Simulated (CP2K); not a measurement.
# Short convergence ladders for a (001) slab of In (cut from a parent of space group no. 139; 4 atoms in the cell)

```
In
1.0
    3.25975     0.00000     0.00000
    0.00000     3.25975     0.00000
    0.00000     0.00000    21.44731
In
4
Cartesian
  0.00000   0.00000   9.48241
  1.62987   1.62987   6.99999
  0.00000   0.00000  14.44731
  1.62987   1.62987  11.96489
```

Base method: PBE, GPW, TZVP-MOLOPT-SR-GTH basis, GTH-PBE potentials (GTH_POTENTIALS) (CP2K).

Base settings: CUTOFF = 500 Ry; REL_CUTOFF = 40 Ry; SMEAR/METHOD = FERMI_DIRAC; ELECTRONIC_TEMPERATURE = 1160.45 K; KPOINTS/SCHEME = MONKHORST-PACK 5 5 1; XC_FUNCTIONAL = PBE; In/BASIS_SET = TZVP-MOLOPT-SR-GTH-q13; In/POTENTIAL = GTH-PBE-q13; METHOD = GPW; EPS_DEFAULT = 1e-11.

**The vacuum**

The mesh stays at the base's, so the ladder's end is converged at best in this setting alone.

Only quantities that move along the ladder and can be compared are tabulated; forces are left out, as grid noise moves with the cell.

| vacuum between outermost atoms (Å) | free energy less the last step's (meV/atom) |
|---|---|
| 3.0 | -75.33 |
| 4.0 | -54.46 |
| 5.0 | -27.28 |
| 6.0 | -11.98 |
| 7.0 | -4.82 |
| 8.0 | -1.61 |
| 10.0 | -0.14 |
| 12.0 | 0.09 |
| 14.0 | 0.09 |
| 17.0 | 0.10 |
| 20.0 | 0.07 |
| 25.0 | 0.11 |
| 30.0 | 0.00 |

Smallest vacuum between outermost atoms (Å) that holds the free energy within 1 meV/atom of the last step, with all finer ones: 10.0; the step before is off by 1.6 meV/atom.

**The k-point mesh**

Moved along: GAMMA_CENTERED.

Only quantities that move along the ladder and can be compared are tabulated.

```tsv
KPOINTS/SCHEME	free energy less the last step's (meV/atom)	largest difference of a force vector from the last step's (eV/Å)
MONKHORST-PACK 2 2 1	80.97	0.879
MONKHORST-PACK 3 3 1	264.08	0.181
MONKHORST-PACK 4 4 1	42.47	0.262
MONKHORST-PACK 5 5 1	-49.80	0.093
MONKHORST-PACK 6 6 1	-11.63	0.115
MONKHORST-PACK 7 7 1	-1.87	0.156
MONKHORST-PACK 9 9 1	-7.40	0.081
MONKHORST-PACK 10 10 1	2.56	0.049
MONKHORST-PACK 12 12 1	-2.67	0.026
MONKHORST-PACK 14 14 1	-2.30	0.011
MONKHORST-PACK 16 16 1	-0.30	0.006
MONKHORST-PACK 19 19 1	0.00	0.000
```

Coarsest KPOINTS/SCHEME that holds the free energy within 1 meV/atom of the last step, with all finer ones: MONKHORST-PACK 16 16 1; the step before is off by 2.3 meV/atom.

**The cutoff of the density grid**

The mesh stays at the base's, so the ladder's end is converged at best in this setting alone.

Only quantities that move along the ladder and can be compared are tabulated.

```tsv
CUTOFF	free energy less the last step's (meV/atom)	largest difference of a force vector from the last step's (eV/Å)
250 Ry	1.26	0.007
300 Ry	-0.45	0.010
350 Ry	-0.12	0.015
420 Ry	0.14	0.006
500 Ry	0.32	0.006
600 Ry	0.26	0.010
750 Ry	0.08	0.006
1000 Ry	0.00	0.000
```

Coarsest CUTOFF that holds the forces within 0.005 eV/Å: not settled: the last two steps still differ by 0.006 eV/Å, over half the tolerance, so the ladder does not show it.

Coarsest CUTOFF that holds the free energy within 1 meV/atom of the last step, with all finer ones: 300 Ry; the step before is off by 1.3 meV/atom.

On the base run: the starting cell has typed, rounded lattice constants, without a prior relaxation at this level. The slab is cut from that crystal, and its faces are unrelaxed. Its lattice was rescaled by up to half a per cent. Values carry the incompleteness of an atom-centred basis. Without a gap this mesh is coarse (it stands for a supercell whose shortest in-plane vector is 16 Å).
